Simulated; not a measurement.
Functionals compared on H on the 1x1 (10-10) surface of wurtzite ZnO (cut with top plane O + Zn), one in a 2x1 cell, started at the site 'hollow O', in the program (plane waves, PAW). The structure was relaxed with PBE; the other rows are single points on it, each with its references at the same level. Cutoff 420 eV (500 eV for r2SCAN). The points keep PBE's geometry, so the relaxation of a polaron and the settling of charge on one site are left out.

Host crystal: wurtzite ZnO, with a band gap (PBE, scalar-relativistic without spin-orbit coupling).

Set-up: 33 atoms, 9.4 Å thick at the start under the adsorbate (thin: gaps and levels are the slab's own); mesh 3x4x1; 0.01 eV smearing; dipole correction on; 16 atoms held, the rest relaxed; no symmetry held; spin-polarised, no spin-orbit, no U, no dispersion correction. The starting moment vanished. At the end it is bonded to O. In PBE it is, or lies within 0.03 eV of, the lowest of the starts that converged. These notes are the PBE run's. r2SCAN: The program's check for a lower electronic state was not made. Adsorption energies are against ½ H2(g). A negative adsorption energy means that the adsorbate is more stable on the surface than in its reference.

| functional | adsorption energy (eV) | magnetic moment of the cell (μB) | rough cost of the single point |
|---|---|---|---|
| PBE | -0.01 | 0.00 | – |
| RPBE | (withheld) | 0.00 | around 11 core-minutes (rough) |
| r2SCAN | 0.20 | 0.00 | about 24 core-minutes (a rough figure) |

### Question
Some entries are withheld; supply them.

### Answer

- RPBE, adsorption energy (eV): 0.12

The program is a first-principles code.
